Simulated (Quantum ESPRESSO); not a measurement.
Output of a Quantum ESPRESSO run (abridged):

```
     Message from routine setup:
     using ibrav=0 with symmetry is DISCOURAGED, use correct ibrav instead
     G-vector sticks info
     --------------------
     sticks:   dense  smooth     PW     G-vecs:    dense   smooth      PW
     Sum         869     681    213                33357    23811    3841

     bravais-lattice index     =            0
     lattice parameter (alat)  =       7.3586  a.u.
     unit-cell volume          =     697.6627 (a.u.)^3
     number of atoms/cell      =            6
     number of atomic types    =            3
     number of electrons       =        48.00
     number of Kohn-Sham states=           29
     kinetic-energy cutoff     =      40.0000  Ry
     charge density cutoff     =     200.0000  Ry
     scf convergence threshold =      1.0E-09
     mixing beta               =       0.7000
     number of iterations used =            8  plain     mixing
     Exchange-correlation= SLA  PW   PSX  PSC
                           (   1   4  10   8   0   0   0)

     crystal axes: (cart. coord. in units of alat)
               a(1) = (   1.000000   0.000000   0.000000 )
               a(2) = (   0.000000   1.000000   0.000000 )
               a(3) = (   0.000000   0.000000   1.750899 )

     reciprocal axes: (cart. coord. in units 2 pi/alat)
               b(1) = (  1.000000  0.000000  0.000000 )
               b(2) = (  0.000000  1.000000  0.000000 )
               b(3) = (  0.000000  0.000000  0.571135 )

     ./ca_pbesol_v1.uspp.F.UPF
     Pseudo is Ultrasoft + core correction, Zval = 10.0
     Using radial grid of  845 points,  6 beta functions with:
     Q(r) pseudized with  8 coefficients,  rinner =    1.500   1.500   1.500
                                                       1.500   1.500

     ./cl_pbesol_v1.4.uspp.F.UPF
     Pseudo is Ultrasoft + core correction, Zval =  7.0
     Using radial grid of  909 points,  6 beta functions with:
   [... lines left out ...]

   Crystallographic axes

     site n.     atom                  positions (cryst. coord.)
         1        Ca     tau(   1) = (  0.5000000  0.0000000  0.1962000  )
         2        Ca     tau(   2) = (  0.0000000  0.5000000  0.8038000  )
         3        Cl     tau(   3) = (  0.5000000  0.0000000  0.6432000  )
         4        Cl     tau(   4) = (  0.0000000  0.5000000  0.3568000  )
         5        F      tau(   5) = (  0.0000000  0.0000000  0.0000000  )
         6        F      tau(   6) = (  0.5000000  0.5000000  0.0000000  )

     number of k points=    45  Marzari-Vanderbilt smearing, width (Ry)=  0.0100
                       cart. coord. in units 2pi/alat
        k(    1) = (   0.0000000   0.0000000   0.0000000), wk =   0.0049383
        k(    2) = (   0.0000000   0.0000000   0.1142270), wk =   0.0098765
        k(    3) = (   0.0000000   0.0000000   0.2284541), wk =   0.0098765
   [... 42 lines left out ...]

     Dense  grid:    33357 G-vectors     FFT dimensions: (  36,  36,  60)

     Smooth grid:    23811 G-vectors     FFT dimensions: (  30,  30,  54)

     Initial potential from superposition of free atoms

     starting charge      47.9896, renormalised to      48.0000

     negative rho (up, down):  3.028E-02 0.000E+00
     Self-consistent Calculation

     iteration #  1     ecut=    40.00 Ry     beta= 0.70
     Davidson diagonalization with overlap

---- Real-time Memory Report at c_bands before calling an iterative solver
           152 MiB given to the printing process from OS
            92 MiB allocation reported by mallinfo(arena+hblkhd)
------------------
     ethr =  1.00E-02,  avg # of iterations =  2.2

     Threshold (ethr) on eigenvalues was too large:
     Diagonalizing with lowered threshold

     Davidson diagonalization with overlap

---- Real-time Memory Report at c_bands before calling an iterative solver
           221 MiB given to the printing process from OS
           117 MiB allocation reported by mallinfo(arena+hblkhd)
------------------
     ethr =  7.85E-04,  avg # of iterations =  1.1

     negative rho (up, down):  3.086E-02 0.000E+00

     total energy              =    -314.04826351 Ry
     estimated scf accuracy    <       0.36898999 Ry

     iteration #  2     ecut=    40.00 Ry     beta= 0.70
     Davidson diagonalization with overlap

   [... lines left out ...]
     estimated scf accuracy    <       0.00310700 Ry

   [... 5 blocks of this kind left out ...]

     iteration #  9     ecut=    40.00 Ry     beta= 0.70
     Davidson diagonalization with overlap

---- Real-time Memory Report at c_bands before calling an iterative solver
           249 MiB given to the printing process from OS
           128 MiB allocation reported by mallinfo(arena+hblkhd)
------------------
     ethr =  5.24E-11,  avg # of iterations =  2.4

     negative rho (up, down):  2.995E-02 0.000E+00

     total energy              =    -314.21875141 Ry
     estimated scf accuracy    <          2.6E-09 Ry

     iteration # 10     ecut=    40.00 Ry     beta= 0.70
     Davidson diagonalization with overlap

---- Real-time Memory Report at c_bands before calling an iterative solver
           249 MiB given to the printing process from OS
           128 MiB allocation reported by mallinfo(arena+hblkhd)
------------------
     ethr =  5.52E-12,  avg # of iterations =  2.9

     negative rho (up, down):  2.995E-02 0.000E+00
     End of self-consistent calculation

          k = 0.0000 0.0000 0.0000 (  2961 PWs)   bands (ev):

   -33.0948 -33.0714 -16.8569 -16.0337 -14.1749 -14.1749 -14.1348 -14.1174
   -14.1174 -13.7827  -8.3143  -7.6923   1.2534   1.2578   1.2578   1.8703
     2.7772   2.7772   3.0291   3.5924   3.5924   4.6384   4.6914   4.6914
    10.2160  10.8526  11.2083  11.6667  11.8505

     occupation numbers
     1.0000   1.0000   1.0000   1.0000   1.0000   1.0000   1.0000   1.0000
     1.0000   1.0000   1.0000   1.0000   1.0000   1.0000   1.0000   1.0000
     1.0000   1.0000   1.0000   1.0000   1.0000   1.0000   1.0000   1.0000
     0.0000   0.0000   0.0000   0.0000   0.0000

          k = 0.0000 0.0000 0.1142 (  3014 PWs)   bands (ev):

   -33.0947 -33.0716 -16.8569 -16.0337 -14.1743 -14.1743 -14.1445 -14.1180
   -14.1180 -13.7718  -8.3252  -7.6789   1.1991   1.2571   1.2571   1.8686
     2.7564   2.7564   3.1687   3.6286   3.6286   4.4681   4.6808   4.6808
    10.3371  11.1362  11.4213  11.6620  11.6974

     occupation numbers
     1.0000   1.0000   1.0000   1.0000   1.0000   1.0000   1.0000   1.0000
     1.0000   1.0000   1.0000   1.0000   1.0000   1.0000   1.0000   1.0000
     1.0000   1.0000   1.0000   1.0000   1.0000   1.0000   1.0000   1.0000
     0.0000   0.0000   0.0000   0.0000   0.0000

   [... 43 blocks of this kind left out ...]

     the Fermi energy is     8.0390 ev

!    total energy              =    -314.21875141 Ry
     estimated scf accuracy    <          5.9E-11 Ry
     smearing contrib. (-TS)   =       0.00000000 Ry
     internal energy E=F+TS    =    -314.21875141 Ry

     The total energy is F=E-TS. E is the sum of the following terms:
     one-electron contribution =    -124.40880476 Ry
     hartree contribution      =      83.66893276 Ry
     xc contribution           =     -60.95654186 Ry
     ewald contribution        =    -212.52233755 Ry

     convergence has been achieved in  10 iterations

     negative rho (up, down):  2.995E-02 0.000E+00

     Forces acting on atoms (cartesian axes, Ry/au):

     atom    1 type  1   force =     0.00000000    0.00000000   -0.00625490
     atom    2 type  1   force =     0.00000000    0.00000000    0.00625490
     atom    3 type  2   force =     0.00000000    0.00000000    0.00103195
     atom    4 type  2   force =     0.00000000    0.00000000   -0.00103195
     atom    5 type  3   force =     0.00000000    0.00000000    0.00000000
     atom    6 type  3   force =     0.00000000    0.00000000    0.00000000

     Total force =     0.008965     Total SCF correction =     0.000009

     negative rho (up, down):  2.995E-02 0.000E+00
          total   stress  (Ry/bohr**3)                   (kbar)     P=      -23.36
  -0.00016233   0.00000000   0.00000000          -23.88        0.00        0.00
   0.00000000  -0.00016233   0.00000000            0.00      -23.88        0.00
   0.00000000   0.00000000  -0.00015179            0.00        0.00      -22.33

   JOB DONE.
```

Task: Reconstruct the input of this run.

Result: Other spellings and defaults could give the same log, and not every line can be read from it. The input that was run (DFT, PBEsol, plane waves, GBRV 1.5 ultrasoft (PBESOL) pseudopotentials):

```fortran
&control
 calculation = 'scf'
 prefix = 'caclf'
 outdir = './tmp/'
 pseudo_dir = './'
 verbosity = 'high'
 tprnfor = .true.
 tstress = .true.
/
&system
 ibrav = 0
 nat = 6
 ntyp = 3
 ecutwfc = 40
 ecutrho = 200
 occupations = 'smearing'
 smearing = 'marzari-vanderbilt'
 degauss = 0.0099958
/
&electrons
 conv_thr = 1.0d-9
 mixing_beta = 0.7
/
ATOMIC_SPECIES
Ca    40.0780  ca_pbesol_v1.uspp.F.UPF
Cl    35.4500  cl_pbesol_v1.4.uspp.F.UPF
F     18.9984  f_pbesol_v1.4.uspp.F.UPF
ATOMIC_POSITIONS crystal
Ca    0.50000000    0.00000000    0.19620000
Ca    0.00000000    0.50000000    0.80380000
Cl    0.50000000    0.00000000    0.64320000
Cl    0.00000000    0.50000000    0.35680000
F     0.00000000    0.00000000    0.00000000
F     0.50000000    0.50000000    0.00000000
K_POINTS automatic
9 9 5  0 0 0
CELL_PARAMETERS angstrom
   3.89400000     0.00000000     0.00000000
   0.00000000     3.89400000     0.00000000
   0.00000000     0.00000000     6.81800000
```

The starting cell comes from a database of published, mostly measured structures (it also holds non-ambient and calculated ones), without a prior relaxation at this level.
